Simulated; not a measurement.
A structure of WTe2 on WTe2 (WTe2 trigonal-prismatic (1H), a metastable form; facing atoms over hollows or bridges) off equilibrium:

```yaml
crystal:
  lattice:
    - [3.51016, 0.00000, 0.00000]
    - [-1.75508, 3.03989, 0.00000]
    - [0.00000, 0.00000, 28.54000]
  atoms:
    - { symbol: Te, position: [0.66667, 0.33333, 0.31535] }
    - { symbol: W, position: [0.33333, 0.66667, 0.37877] }
    - { symbol: Te, position: [0.66667, 0.33333, 0.44219] }
    - { symbol: Te, position: [0.50000, 0.16667, 0.55781] }
    - { symbol: W, position: [0.83333, 0.83333, 0.62123] }
    - { symbol: Te, position: [0.50000, 0.16667, 0.68465] }
```

Method: PBE+D3(BJ) (plane waves to 420 eV, PAW). Scalar-relativistic, without spin–orbit coupling. Its k-point mesh 9×9×1, Fermi–Dirac width 0.01 eV. A dipole correction is on.

Question: What forces act on the atoms (eV/Å, in the order given)?

Answer: 
```
atom      Fx      Fy      Fz
----  ------  ------  ------
Te1    0.001  -0.006  -0.190
W2     0.021   0.065  -0.100
Te3    0.078   0.155  -0.372
Te4   -0.078  -0.155   0.372
W5    -0.021  -0.065   0.100
Te6   -0.001   0.006   0.190
```
